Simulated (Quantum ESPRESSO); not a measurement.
# Input and output of a self-consistent single point for BiPt (P6_3/mmc, 4 atoms in the cell) (Quantum ESPRESSO)

Method of the run: LDA (PW92), PseudoDojo standard norm-conserving (LDA) pseudopotentials (plane waves; Quantum ESPRESSO 7.5).

This input was run:

```fortran
&control
   calculation = 'scf'
   prefix = 'run'
   outdir = './tmp/'
   pseudo_dir = './'
   verbosity = 'high'
   tprnfor = .true.
   tstress = .true.
/
&system
   ibrav = 4
   celldm(1) = 7.261518083
   celldm(3) = 1.94737464234
   nat = 4
   ntyp = 2
   ecutwfc = 85
   occupations = 'smearing'
   smearing = 'fermi-dirac'
   degauss = 0.0099958
/
&electrons
   conv_thr = 1e-10
   mixing_beta = 0.7
/
ATOMIC_SPECIES
Bi   208.9804  Bi.upf
Pt   195.0840  Pt.upf
ATOMIC_POSITIONS crystal
Bi    0.000000000    0.000000000    0.000000000
Bi    0.000000000    0.000000000    0.500000000
Pt    0.333333333    0.666666667    0.250000000
Pt    0.666666667    0.333333333    0.750000000
K_POINTS automatic
7 7 3  0 0 0
```

The program printed (abridged):

```
     G-vector sticks info
     --------------------
     sticks:   dense  smooth     PW     G-vecs:    dense   smooth      PW
     Sum        1237    1237    349                68399    68399   10135

     bravais-lattice index     =            4
     lattice parameter (alat)  =       7.2615  a.u.
     unit-cell volume          =     645.7470 (a.u.)^3
     number of atoms/cell      =            4
     number of atomic types    =            2
     number of electrons       =        66.00
     number of Kohn-Sham states=           40
     kinetic-energy cutoff     =      85.0000  Ry
     charge density cutoff     =     340.0000  Ry
     scf convergence threshold =      1.0E-10
     mixing beta               =       0.7000
     number of iterations used =            8  plain     mixing
     Exchange-correlation= SLA  PW   NOGX NOGC
                           (   1   4   0   0   0   0   0)

     crystal axes: (cart. coord. in units of alat)
               a(1) = (   1.000000   0.000000   0.000000 )
               a(2) = (  -0.500000   0.866025   0.000000 )
               a(3) = (   0.000000   0.000000   1.947375 )

     reciprocal axes: (cart. coord. in units 2 pi/alat)
               b(1) = (  1.000000  0.577350 -0.000000 )
               b(2) = (  0.000000  1.154701  0.000000 )
               b(3) = (  0.000000 -0.000000  0.513512 )

     ./Bi.upf
     Pseudo is Norm-conserving + core correction, Zval = 15.0
     Using radial grid of 1456 points,  8 beta functions with:

     ./Pt.upf
     Pseudo is Norm-conserving + core correction, Zval = 18.0
     Using radial grid of 1340 points,  8 beta functions with:

     atomic species   valence    mass     pseudopotential
     Bi               15.00   208.98040     Bi( 1.00)
     Pt               18.00   195.08400     Pt( 1.00)

     24 Sym. Ops., with inversion, found (12 have fractional translation)

     point group D_6h(6/mmm)
     there are 12 classes
   Cartesian axes

     site n.     atom                  positions (alat units)
         1        Bi     tau(   1) = (   0.0000000   0.0000000   0.0000000  )
         2        Bi     tau(   2) = (   0.0000000   0.0000000   0.9736873  )
         3        Pt     tau(   3) = (  -0.0000000   0.5773503   0.4868437  )
         4        Pt     tau(   4) = (   0.5000000   0.2886751   1.4605310  )

   Crystallographic axes

     site n.     atom                  positions (cryst. coord.)
         1        Bi     tau(   1) = (  0.0000000  0.0000000  0.0000000  )
         2        Bi     tau(   2) = (  0.0000000  0.0000000  0.5000000  )
         3        Pt     tau(   3) = (  0.3333333  0.6666667  0.2500000  )
         4        Pt     tau(   4) = (  0.6666667  0.3333333  0.7500000  )

     number of k points=    16  Fermi-Dirac smearing, width (Ry)=  0.0100
                       cart. coord. in units 2pi/alat
        k(    1) = (   0.0000000   0.0000000   0.0000000), wk =   0.0136054
        k(    2) = (   0.0000000   0.0000000   0.1711706), wk =   0.0272109
        k(    3) = (   0.0000000   0.1649572   0.0000000), wk =   0.0816327
   [... 13 lines left out ...]

     Dense  grid:    68399 G-vectors     FFT dimensions: (  45,  45,  90)

     Initial potential from superposition of free atoms

     starting charge      65.9984, renormalised to      66.0000

     Self-consistent Calculation

     iteration #  1     ecut=    85.00 Ry     beta= 0.70
     Davidson diagonalization with overlap

---- Real-time Memory Report at c_bands before calling an iterative solver
           178 MiB given to the printing process from OS
           144 MiB allocation reported by mallinfo(arena+hblkhd)
------------------
     ethr =  1.00E-02,  avg # of iterations =  3.8

     Threshold (ethr) on eigenvalues was too large:
     Diagonalizing with lowered threshold

     Davidson diagonalization with overlap

---- Real-time Memory Report at c_bands before calling an iterative solver
           198 MiB given to the printing process from OS
           153 MiB allocation reported by mallinfo(arena+hblkhd)
------------------
     ethr =  8.54E-05,  avg # of iterations =  5.1

     total energy              =    -849.41400303 Ry
     estimated scf accuracy    <       0.06452415 Ry

     iteration #  2     ecut=    85.00 Ry     beta= 0.70
     Davidson diagonalization with overlap

---- Real-time Memory Report at c_bands before calling an iterative solver
           198 MiB given to the printing process from OS
           164 MiB allocation reported by mallinfo(arena+hblkhd)
------------------
     ethr =  9.78E-05,  avg # of iterations =  2.0

     total energy              =    -849.41327508 Ry
     estimated scf accuracy    <       0.06744740 Ry

     iteration #  3     ecut=    85.00 Ry     beta= 0.70
     Davidson diagonalization with overlap

---- Real-time Memory Report at c_bands before calling an iterative solver
           204 MiB given to the printing process from OS
           175 MiB allocation reported by mallinfo(arena+hblkhd)
------------------
     ethr =  9.78E-05,  avg # of iterations =  2.0

     total energy              =    -849.43059766 Ry
     estimated scf accuracy    <       0.01562098 Ry

   [... 4 blocks of this kind left out ...]

     iteration #  8     ecut=    85.00 Ry     beta= 0.70
     Davidson diagonalization with overlap

---- Real-time Memory Report at c_bands before calling an iterative solver
           214 MiB given to the printing process from OS
           185 MiB allocation reported by mallinfo(arena+hblkhd)
------------------
     ethr =  1.13E-11,  avg # of iterations =  2.6

     total energy              =    -849.43326907 Ry
     estimated scf accuracy    <          1.1E-10 Ry

     iteration #  9     ecut=    85.00 Ry     beta= 0.70
     Davidson diagonalization with overlap

---- Real-time Memory Report at c_bands before calling an iterative solver
           216 MiB given to the printing process from OS
           187 MiB allocation reported by mallinfo(arena+hblkhd)
------------------
     ethr =  1.65E-13,  avg # of iterations =  4.0

     End of self-consistent calculation

          k = 0.0000 0.0000 0.0000 (  8561 PWs)   bands (ev):

   -83.6171 -83.6171 -37.7666 -37.7648 -37.6503 -37.6503 -37.6500 -37.6500
    -8.4296  -8.4155  -8.4155  -8.4088  -8.4088  -8.3778  -8.3778  -8.3558
    -8.3558  -8.3479   1.4761   2.8860   7.7277  11.1721  11.1721  11.2912
    11.5475  11.5475  11.8174  11.8174  11.8898  11.8898  11.9946  14.4717
    15.9466  17.6074  17.6074  17.9638  17.9638  20.7270  21.4228  21.6021

     occupation numbers
     1.0000   1.0000   1.0000   1.0000   1.0000   1.0000   1.0000   1.0000
     1.0000   1.0000   1.0000   1.0000   1.0000   1.0000   1.0000   1.0000
     1.0000   1.0000   1.0000   1.0000   1.0000   1.0000   1.0000   1.0000
     1.0000   1.0000   1.0000   1.0000   1.0000   1.0000   1.0000   0.1744
     0.0000   0.0000   0.0000   0.0000   0.0000   0.0000   0.0000   0.0000

          k = 0.0000 0.0000 0.1712 (  8568 PWs)   bands (ev):

   -83.6171 -83.6171 -37.7661 -37.7652 -37.6502 -37.6502 -37.6501 -37.6501
    -8.4138  -8.4138  -8.4104  -8.4104  -8.4092  -8.3724  -8.3724  -8.3684
    -8.3614  -8.3614   1.7412   2.4147   8.7585  10.6569  11.2139  11.2139
    11.3738  11.3738  11.9315  11.9315  11.9388  11.9388  12.1002  12.7400
    17.6082  17.6082  17.7662  17.7662  17.9708  19.5752  22.2708  22.2920

     occupation numbers
     1.0000   1.0000   1.0000   1.0000   1.0000   1.0000   1.0000   1.0000
     1.0000   1.0000   1.0000   1.0000   1.0000   1.0000   1.0000   1.0000
     1.0000   1.0000   1.0000   1.0000   1.0000   1.0000   1.0000   1.0000
     1.0000   1.0000   1.0000   1.0000   1.0000   1.0000   1.0000   1.0000
     0.0000   0.0000   0.0000   0.0000   0.0000   0.0000   0.0000   0.0000

   [... 14 blocks of this kind left out ...]

     the Fermi energy is    14.2603 ev

!    total energy              =    -849.43326907 Ry
     estimated scf accuracy    <          2.2E-11 Ry
     smearing contrib. (-TS)   =      -0.00765022 Ry
     internal energy E=F+TS    =    -849.42561885 Ry

     The total energy is F=E-TS. E is the sum of the following terms:
     one-electron contribution =    -270.06553653 Ry
     hartree contribution      =     170.61327841 Ry
     xc contribution           =    -179.25681263 Ry
     ewald contribution        =    -570.71654811 Ry

     convergence has been achieved in   9 iterations

     Forces acting on atoms (cartesian axes, Ry/au):

     atom    1 type  1   force =    -0.00000000   -0.00000000    0.00000000
   [... zero for the other atoms too ...]

     Total force =     0.000000     Total SCF correction =     0.000000

          total   stress  (Ry/bohr**3)                   (kbar)     P=      -80.25
  -0.00050083  -0.00000000   0.00000000          -73.67       -0.00        0.00
  -0.00000000  -0.00050083  -0.00000000           -0.00      -73.67       -0.00
   0.00000000   0.00000000  -0.00063488            0.00        0.00      -93.39

   JOB DONE.
```

The run converged in 9 iterations.

The starting cell comes from a database of computed structures (which also holds hypothetical and non-ambient phases and stackings), without a prior relaxation at this level. Here Bi sits on the Ni sites and Pt on the As sites of the NiAs type, the reverse of the known PtBi phase, so take the cell as hypothetical. Spin polarisation and spin–orbit coupling are off, so the printed levels lack the large spin–orbit splittings of Bi 5d and Pt 5p. With a pressure of about -8 GPa the cell is away from its equilibrium volume at this level.

Cost on one core of a shared machine: roughly 80 s.
